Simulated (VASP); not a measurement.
TaC: energy against volume

TaC (rock salt, Fm-3m, 10.966 Å³/atom and stress up to 0.03 GPa in the relaxed cell, cube axes along x, y and z) under an equal strain ε along all three axes. PBEsol in VASP (plane waves, PAW), 600 eV, 18×18×18 Γ-centred mesh, Methfessel-Paxton smearing 0.10 eV; ions are relaxed, or left where forces stay under 0.02 eV/Å, within the symmetry of each cell.

Here V stands for volume and E for E less E0.

| volume (Å³/atom) | E less E0 (meV/atom) | pressure (GPa) |
|---|---|---|
| 10.0087 | ? | ? |
| 10.3215 | 45.81 | 23.71 |
| 10.4803 | 25.44 | 17.17 |
| 10.6407 | 11.21 | 11.05 |
| 10.8027 | 2.81 | 5.32 |
| 10.9664 | 0.00 | -0.03 |
| 11.1317 | 2.50 | -5.03 |
| 11.2987 | 10.07 | -9.70 |
| 11.4673 | 22.46 | -14.05 |
| 11.6376 | 39.44 | -18.11 |

Fit E against V with the third-order Birch-Murnaghan form, a cubic in V^(-2/3), and predict the withheld value at V = 10.0087.

With u = V^(-2/3) - 0.203, the rows have u = 0.007946, 0.005810, 0.003706, 0.001634, -0.000407, -0.002418, -0.004399, -0.006351, -0.008274. Least squares gives E = 0.132 + 583.30·u + 647441·u² + 329910·u³. Residuals (row less fit): -0.001, -0.001, 0.007, -0.005, -0.002, -0.002, 0.003, 0.002, -0.002; standard error 0.005 (degrees of freedom: 5). Its minimum lies at u = -0.000451, so V0 = (0.202549)^(-3/2) = 10.97. There d²E/du² = 1294000 and d³E/du³ = 1979000, so B0 = (4/9) × 10.97^(-7/3) × 1294000 × 0.160218 = 345 GPa (the last factor turns the table's units into GPa), and B0' = 4 + (2/3) × 0.202549 × (1979000)/1294000 = 4.2. B0' rests on the cubic coefficient alone. At the withheld row, u = 0.012319, so E = 0.132 + 583.30 × 0.012319 + 647441 × 0.012319² + 329910 × 0.012319³ = 106.189 meV/atom. The calculation gives 106.15 meV/atom, 0.039 meV/atom below the prediction (0.0 % of the range of E in the table). The row lies outside the fitted rows, so this is an extrapolation. The scatter of the fitted rows lies at the last printed digit.

In a metal these values are sensitive to mesh and smearing; energies are taken to zero smearing, stresses follow the free energy. Other structures, which can take over under pressure, weren't tried. The same form fitted to the pressure column gives B0' = 4.2; series where the two differ by over 0.4 aren't shown. For TaC: the electron count is odd and the run is not spin-polarised, which forces a metal. Rows are the converged runs of the series near zero and its far end, less any whose ions stayed unrelaxed beside relaxed ones; series whose fitted rows scatter by over a few per cent of the range, as at a crossing or softening among them, aren't shown in this form.
